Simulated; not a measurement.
Structure of amorphous Si₂₄O₄₉Na₂ (periodic cell):

```
CELL_PARAMETERS angstrom
     10.30646     0.00000     0.00000
      0.00000    10.30646     0.00000
      0.00000     0.00000    10.30646
ATOMIC_POSITIONS crystal
  Si 0.26461 0.03400 0.71660
  Si 0.73827 0.19685 0.37167
  Si 0.61731 0.03545 0.14821
  Si 0.87485 0.91918 0.07474
  Si 0.03594 0.69701 0.98324
  Si 0.76000 0.97305 0.57599
  Si 0.52321 0.57405 0.67165
  Si 0.18964 0.81613 0.19575
  Si 0.00175 0.33234 0.39101
  Si 0.09157 0.26643 0.68691
  Si 0.52603 0.38104 0.42552
  Si 0.48775 0.43873 0.92791
  Si 0.03567 0.02196 0.30736
  Si 0.43506 0.15221 0.92573
  Si 0.03001 0.50749 0.84924
  Si 0.04110 0.87612 0.57959
  Si 0.69468 0.18262 0.78359
  Si 0.47599 0.85395 0.57787
  Si 0.08728 0.62400 0.42610
  Si 0.94128 0.16137 0.92595
  Si 0.48243 0.54742 0.20385
  Si 0.26716 0.43885 0.36373
  Si 0.73286 0.44779 0.78997
  Si 0.46755 0.81708 0.28757
  O  0.02977 0.30200 0.54774
  O  0.88015 0.46746 0.83031
  O  0.16194 0.96980 0.22349
  O  0.06276 0.72310 0.54676
  O  0.14364 0.36140 0.30728
  O  0.04946 0.53489 0.01048
  O  0.44189 0.49628 0.78697
  O  0.04497 0.66748 0.82389
  O  0.83909 0.31907 0.35727
  O  0.88586 0.88604 0.61215
  O  0.01626 0.17378 0.32295
  O  0.67497 0.57716 0.72133
  O  0.56858 0.43555 0.27934
  O  0.40007 0.30758 0.96397
  O  0.95378 0.00748 0.96974
  O  0.33110 0.51459 0.23818
  O  0.78442 0.06715 0.45004
  O  0.49968 0.08828 0.05514
  O  0.22539 0.55052 0.46656
  O  0.22455 0.17983 0.66399
  O  0.15383 0.77783 0.04544
  O  0.54628 0.68232 0.25686
  O  0.06335 0.96276 0.45129
  O  0.46535 0.71957 0.66211
  O  0.99562 0.17625 0.77513
  O  0.14251 0.93219 0.69275
  O  0.55435 0.94490 0.26077
  O  0.61249 0.25327 0.45198
  O  0.47846 0.54282 0.04597
  O  0.73667 0.05897 0.70280
  O  0.90122 0.76562 0.03358
  O  0.52871 0.49734 0.53341
  O  0.99803 0.26342 0.02396
  O  0.34577 0.80488 0.19092
  O  0.91550 0.94998 0.22557
  O  0.39275 0.97038 0.64566
  O  0.98179 0.50802 0.40421
  O  0.69143 0.15704 0.22205
  O  0.31276 0.06629 0.86969
  O  0.71774 0.31760 0.70133
  O  0.54049 0.16765 0.81095
  O  0.71836 0.94732 0.06427
  O  0.78011 0.18610 0.91650
  O  0.11522 0.71490 0.29417
  O  0.62936 0.88603 0.55598
  O  0.12089 0.40423 0.77103
  O  0.37381 0.33691 0.42012
  O  0.64629 0.41562 0.92263
  O  0.41432 0.82433 0.43552
  Na 0.81220 0.35025 0.11154
  Na 0.17770 0.35215 0.08698
```

Methods: PBE, scalar-relativistic without spin-orbit coupling; r2SCAN, scalar-relativistic without spin-orbit coupling; HSE06, scalar-relativistic without spin-orbit coupling. Neutral PBE cell, which sets geometry, pressure and energy: sampling: a 2×2×2 Γ-centred mesh; Fermi-Dirac width 0.02 eV; no spin polarisation. Exact exchange is cut at the faces of this 10 Å cell, which leaves hybrid gaps a finite-size error.

Preparation: random packing, a CHGNet melt and quench, and a DFT relaxation. O atoms were pushed apart under 1.9 Å during the dynamics, to hinder bonds among them. The hot cell started wider than the set density and was brought back towards it in steps. It is the lowest in DFT energy of 2 quenches. It is a model cell: composition and starting density were chosen by hand, and all elements were melted together. No dispersion term was used. Its density started from a set value of 2.21 and ended at 2.28 g/cm³. The simulated quench (nominally 480 K/ps over its main leg) is rapid and tends to freeze in more defects than a deposited or slowly cooled glass has. One small periodic cell is one sample of the glass; other quenches scatter about these values. The volume was free in the relaxation, at fixed shape.

Q: Give the pressure and the spacing of the highest filled and lowest empty levels.

A: 
```yaml
Pressure on a 2×2×2 Γ-centred mesh: 0.00 GPa
Largest force and stress component on that mesh (the relaxation ran on the zone centre alone): 0.02 eV/Å and 1.7 GPa
Level gap on a 2×2×2 Γ-centred mesh (PBE): 4.15 eV
Level gap at the zone centre (PBE): 4.15 eV
Level gap at the zone centre (r2SCAN): 4.79 eV
Level gap at the zone centre (HSE06): 5.86 eV
Distance between the nearest levels spread over more than a fifth of the atoms or a third of the atoms of their main element (six at least) (PBE, zone centre): 5.28 eV
```

Q: At PBE and the zone centre, how localised are the states just below and above the Fermi level (participation number: the atoms over which a state spreads)?

A: The highest filled state is spread over 2.0 atoms' worth, largest on O57, with weights by element (charge in smoothed Voronoi cells) O 0.94, Si 0.05, Na 0.01. The lowest empty state is spread over 61.6 atoms' worth, largest on O38, with weights by element (charge in smoothed Voronoi cells) O 0.68, Si 0.26, Na 0.06.

At PBE the levels at the filled edge of the gap are localised (band-tail or defect states), and the nearest spread-out levels lie 5.3 eV apart at the zone centre.

Neighbours within Si-Si 2.60 Å, Si-O 1.96 Å, Si-Na 3.05 Å, O-O 1.58 Å, O-Na 2.78 Å, Na-Na 3.65 Å count as bonded. Two cations that share two anions don't count as bonded, nor two that share one unless they lie closer than Si-Si 2.38 Å, Si-Na 2.96 Å, Na-Na 3.55 Å.

Added carriers, by PBE, scalar-relativistic without spin-orbit coupling on the zone centre alone. Charged cells keep the cell fixed and stand in a uniform background, with no image correction, at a width of 0.01 eV; where the count is odd the moment is locked at 1 μB, unless the neutral cell bore moments. Each starts from the undistorted neutral geometry alone. PBE's self-interaction favours spread-out carriers, so it can miss traps that a hybrid finds.

Q: What happens at PBE when the cell takes an extra electron and the atoms relax?

A: Relaxation lowers the charged cell by 0.02 eV. The largest moves are Na74 0.03 Å, Si14 0.03 Å, O53 0.03 Å, Na75 0.03 Å. The level that holds the added charge spreads over 60.4 atoms' worth, most on O38 (weight 0.03): a carrier spread over the cell. No bond crosses its cut-off with a change of over 0.15 Å (metal-metal contacts aside). Made neutral again at that geometry, the cell lies +0.03 eV from the neutral start.

Q: What happens at PBE when the cell takes a hole and the atoms relax?

A: Relaxation lowers the charged cell by 0.27 eV. The largest moves are Na74 0.17 Å, Na75 0.10 Å, O57 0.09 Å, O49 0.08 Å. The level that was emptied spreads over 6.4 atoms' worth, most on O57 (weight 0.29): a partly localised carrier. No bond crosses its cut-off with a change of over 0.15 Å (metal-metal contacts aside). Made neutral again at that geometry, the cell lies +0.34 eV from the neutral start.
